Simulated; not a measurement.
Substrate model: Si(100) 2x1 dimer surface, one row of 4 dimers, 5 layers, bottom layer H-capped and fixed, every top atom capped by H; cell 7.7 x 15.3 Å; two neighbouring H replaced by SH; about 5 Å thick over the host's atoms, 24 atoms held; the lower dihydride is canted and the layers over it are shifted sideways by a few tenths of an Å, alike in all states. Level of theory: PBE-D3(BJ) (plane waves to 420 eV, PAW). Sampling: 2x1x1 k points. The slab states were run without spin polarisation. Results hold for this slab, coverage and mesh. All energies are electronic energies at 0 K, without vibrations. Each state was relaxed from one prepared geometry.

End state of this step: the surface fragment of TMB exchanges a second ligand with a neighbouring S-H group. Atoms near the product:

```csv
atom,x (Å),y (Å),z (Å)
S(62),5.914,8.954,8.878
S(64),1.057,8.006,9.764
H(65),3.265,7.645,11.851
B(a0),6.908,7.628,9.603
C(a1),4.038,8.141,12.449
H(a2),3.562,8.754,13.222
H(a3),4.678,7.388,12.924
H(a4),4.645,8.780,11.797
C(a5),6.375,6.294,10.202
H(a6),6.828,6.114,11.190
H(a7),5.284,6.252,10.299
H(a8),6.703,5.449,9.575
```

What energy does it take to move CH4 into the gas, one a cell, with the surface relaxed behind it, and what are its closest contacts before it leaves?

0.12 eV. Its closest contacts to the rest of the cell: H(65)...H(a7) 2.90 Å, H(a3)...H(a7) 2.92 Å, H(a4)...H(a7) 3.01 Å.

Here TMB is trimethylboron.
